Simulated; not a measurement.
Start of a relaxation of AlN-ML on WS2 (WS2 trigonal-prismatic (1H); with S of the lower layer towards Al/N of the upper; AlN-ML a predicted or substrate-bound sheet, here free; layers strained to one cell):

```
CELL_PARAMETERS angstrom
      3.15936     0.00000     0.00000
     -1.57968     2.73608     0.00000
      0.00000     0.00000    24.49000
ATOMIC_POSITIONS crystal
  S  0.66667 0.33333 0.36750
  W  0.33333 0.66667 0.43160
  S  0.66667 0.33333 0.49571
  Al 0.33333 0.66667 0.63250
  N  0.66667 0.33333 0.63250
```

Computed with PBE (plane waves to 420 eV, PAW). No spin–orbit coupling. Its k-point mesh 12×12×1, Fermi–Dirac width 0.01 eV. A dipole correction is on.

Without a dispersion term the force test is met over a range of spacings. Held fixed: the whole cell; free forces relaxed under 0.012 eV/Å.

What does it relax into, and how much energy is released?

The energy falls by 0.068 eV, and the end has space group P3m1, which the start had and the run cannot lower; the largest move of an atom within the cell is 0.694 Å (N5).

```
CELL_PARAMETERS angstrom
      3.15936     0.00000     0.00000
     -1.57968     2.73608     0.00000
      0.00000     0.00000    24.49000
ATOMIC_POSITIONS crystal
  S  0.66667 0.33333 0.34815
  W  0.33333 0.66667 0.41272
  S  0.66667 0.33333 0.47729
  Al 0.33333 0.66667 0.66081
  N  0.66667 0.33333 0.66085
```
